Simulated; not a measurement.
Worked example: self-consistent single point of PbO (P4mm, 4 atoms in the cell) in the unnamed code

Computed with PBE (plane waves, PAW; the unnamed code).

The input file:

Unnamed-code input:
```yaml
crystal:
  lattice:
    - [3.991940, 0.000000, 0.000000]
    - [0.000000, 3.991940, 0.000000]
    - [0.000000, 0.000000, 5.035060]
  atoms:
    - { symbol: Pb, position_ang: [1.995970, 0.000000, 3.901819] }
    - { symbol: Pb, position_ang: [0.000000, 1.995970, 1.183239] }
    - { symbol: O, position_ang: [1.995970, 1.995970, 0.000000] }
    - { symbol: O, position_ang: [0.000000, 0.000000, 0.000000] }
basis:
  ecutwfc: 30.9 Ry
kpoints:
  mp_grid: { grid: [6, 6, 5] }
hamiltonian:
  xc: pbe
  pseudopotentials: { kind: paw }
scf:
  occupations: { method: fermi_dirac, width: 0.0015 Ry }
output:
  forces: true
  eigenvalues: true
  stress: true
```

Output, abridged:

```
WARN dft: RAYON_NUM_THREADS=1 ignored (pool sized by the plan → 1); use --threads N
Pseudopotentials: kind: paw
Pseudopotential: Pb, paw, valence charge 14
Pseudopotential: O, paw, valence charge 6
Crystal: 4 atoms, lattice volume = 80.237 Å³
Basis set: ecut = 420.4159175005146 eV, 1577 PW (Γ), exchange–correlation on 54×54×72 points (8 copies of the dense FFT grid, shifted against one another)
Bands: 24, of which v1, the nominal top of the filled ones, is band 20 counted from 1 (19 counted from 0)
Symmetry: 8 space group operations
Space group: P4mm (ITA 99), of the structure as read, at distance tolerance 4.3e-5 Å
k-points: 30 of 180 (time reversal used)
Initial density: superposition of atomic densities (neutral atoms: chi_scale 0, normalization atom), corrected by the library's trained network
Initial wavefunctions: pseudopotential atomic-orbital guess
Eigensolver: davidson
Functional: x = pbe(κ = 0.804, μ = 0.2195149727645171), c = pbe(β = 0.06672455060314922)
SCF iter   1: F=—  HF=-24947.039264 eV  |F-HF|=—  |Δ(HF+E_count)|=         —  Δρ=1.69e-3  dr2=1.86e-3  ethr=1.77e-3  ⟨swp⟩=6.2  Hψ=3293  notcnv=0
all-band conjugate gradients solve this SCF's bands
preconditioner: auto → Resta (q_TF=auto, 2.429 Å⁻¹)
SCF iter   2: F=—  HF=-24947.040547 eV  |F-HF|=—  |Δ(HF+E_count)|=   1.28e-3  Δρ=8.03e-4  dr2=2.85e-4  ethr=4.65e-6  ⟨swp⟩=2.3  Hψ=1693  notcnv=0
SCF iter   3: F=—  HF=-24947.040714 eV  |F-HF|=—  |Δ(HF+E_count)|=   1.67e-4  Δρ=3.02e-4  dr2=5.19e-5  ethr=7.14e-7  ⟨swp⟩=2.1  Hψ=1192  notcnv=0
SCF iter   4: F=—  HF=-24947.040695 eV  |F-HF|=—  |Δ(HF+E_count)|=   1.85e-5  Δρ=1.20e-4  dr2=8.41e-6  ethr=1.30e-7  ⟨swp⟩=2.0  Hψ=968  notcnv=0
SCF iter   5: F=—  HF=-24947.040698 eV  |F-HF|=—  |Δ(HF+E_count)|=   2.89e-6  Δρ=2.38e-5  dr2=5.59e-7  ethr=2.10e-8  ⟨swp⟩=2.0  Hψ=942  notcnv=0
SCF iter   6: F=-24947.040699 eV  HF=-24947.040699 eV  |F-HF|=6.74e-8  |Δ(HF+E_count)|=   6.43e-7  Δρ=6.28e-6  dr2=5.36e-8  ethr=2.50e-10  ⟨swp⟩=7.1  Hψ=3488  notcnv=0
SCF 1 converged in 6 iterations: F = -24947.040699 eV  dr2 = 5.36e-8
SCF converged after 6 iterations
Free energy (F): -24947.040699 eV
Harris-Foulkes:  -24947.040699 eV  (|F-HF|=6.74e-8)
Internal energy: -24947.040699 eV  (E = F + TS)
E sigma→0 (E₀):  -24947.040699 eV
Fermi energy:    9.116919 eV
--- Per-component energies (eV) ---
  E_band       = -108.311154
  E_kinetic    = 929.508005
  E_local      = -3181.767199  (includes V_loc(G=0)·N_el)
  E_nonlocal   = 798.559103
  E_hartree    = 1271.146107
  E_xc         = -589.002358
  E_vxc        = -453.151469  (∫ρ·V_xc dr)
  E_paw        = -21129.384439  (= ΣΔE_a)
  E_vpaw       = -743.750008  (= ΣTr[D̂ρ^β])
  E_aug_tail   = 0.004842  (compensation charges beyond the density's cutoff)
  E_ewald      = -3046.104761
  E_smearing   = -0.000000  (= −TS)
  E_closure    = -0.000000  (closes the sum)
  Σ components = -24947.040699   (vs F -24947.040699, Δ=0.00e0)
--- Forces (eV/Å), atoms counted from 1 ---
  atom   1  Pb     0.00000000     0.00000000    -0.94984113
  atom   2  Pb    -0.00000000     0.00000000     0.51340800
  atom   3  O     -0.00000000     0.00000000     0.21818507
  atom   4  O      0.00000000     0.00000000     0.21818507
  max |Σ_I F_I| component: 6.30e-5 eV/Å
--- Stress (GPa, compression-positive) ---
        5.341040       0.000000       0.000000
        0.000000       5.341040       0.000000
        0.000000       0.000000       5.007118
  P = ⅓ Tr σ = 5.2297 GPa (52.297 kbar)
  The stress holds the Pulay correction. Without it, at fixed plane waves, as pw.x and ABINIT print it: P = 4.9296 GPa
--- Band table (eV; the first three rows and the last of 30) ---
  k-point 0: bands = ["-10.0502", "-9.5294", "-7.5907", "-7.5907", "-7.5286", "-7.5027", "-7.4377", "-7.3494", "-7.3494", "-7.3327", "-7.2996", "-5.9405", "1.2621", "1.9282", "4.0673", "4.0673", "6.6486", "6.6486", "6.6998", "8.4047", "10.7339", [...]
  k-point 1: bands = ["-10.0431", "-9.5249", "-7.5776", "-7.5776", "-7.5162", "-7.5122", "-7.4326", "-7.3653", "-7.3653", "-7.3355", "-7.3048", "-5.9364", "0.5481", "2.8721", "4.1154", "4.1154", "6.6412", "6.6412", "6.6857", "8.2116", "10.4634", [...]
  k-point 2: bands = ["-10.0315", "-9.5176", "-7.5511", "-7.5511", "-7.5275", "-7.4945", "-7.4232", "-7.3966", "-7.3966", "-7.3414", "-7.3143", "-5.9298", "0.0113", "3.8942", "4.1966", "4.1966", "6.6268", "6.6268", "6.6638", "7.6885", "10.2842", [...]
  k-point 29: bands = ["-9.6647", "-9.6647", "-7.4916", "-7.4359", "-7.4287", "-7.3954", "-7.3954", "-7.3799", "-7.3567", "-7.3323", "-6.5137", "-6.5137", "0.1470", "0.2430", "4.5968", "4.5968", "6.2578", "6.4132", "7.2856", "7.3073", "11.5660", [...]
```

The run converged in 6 iterations.

The starting cell has typed, rounded lattice constants, without a prior relaxation at this level. Its lattice was rescaled by up to half a per cent. One atom was moved a little off its site on purpose. Spin-orbit coupling is off. With a pressure of about 5 GPa the cell is away from its equilibrium volume at this level. The unnamed code's pressure includes its estimate of the finite-basis (Pulay) stress.
